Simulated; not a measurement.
## A computed series for ZnF2: response to strain

Consider ZnF₂ in the rutile structure (space group P4_2/mnm, No. 136).

```xyz
6
Lattice="4.7173 0.0000 0.0000 0.0000 4.7173 0.0000 0.0000 0.0000 3.1285" Properties=species:S:1:pos:R:3 pbc="T T T"
Zn     0.0000     0.0000     0.0000
Zn     2.3587     2.3587     1.5643
F      1.4333     1.4333     0.0000
F      3.7919     0.9254     1.5643
F      0.9254     3.7919     1.5643
F      3.2841     3.2841     0.0000
```

Cartesian axes are those of the cell as printed.

Strains are applied to the cell and any free atomic positions relax.

The values are results of an electronic-structure code, PBEsol, PAW, cutoff 420 eV, no spin-orbit coupling, not measurements.

Notes on the quantities. energy relative to the base: free energy F.

| uniaxial strain ε_xx (%) | energy relative to the base (meV/atom) |
|---|---|
| -3 | 4.0 |
| -2.4 | 2.6 |
| -1.8 | ? |
| -1.2 | 0.7 |
| -0.6 | 0.2 |
| 0 | 0.0 |

Task: Fit ΔE = Aε² + Bε³ (ε in %) to the rows shown and predict the withheld row.

Result: Least squares on the printed values gives A = 0.497 and B = 0.018 meV/atom (largest residual 0.0 meV/atom); this predicts 1.5 meV/atom, and the run gives 1.5 meV/atom, in agreement.

Stability against distortions was not tested.
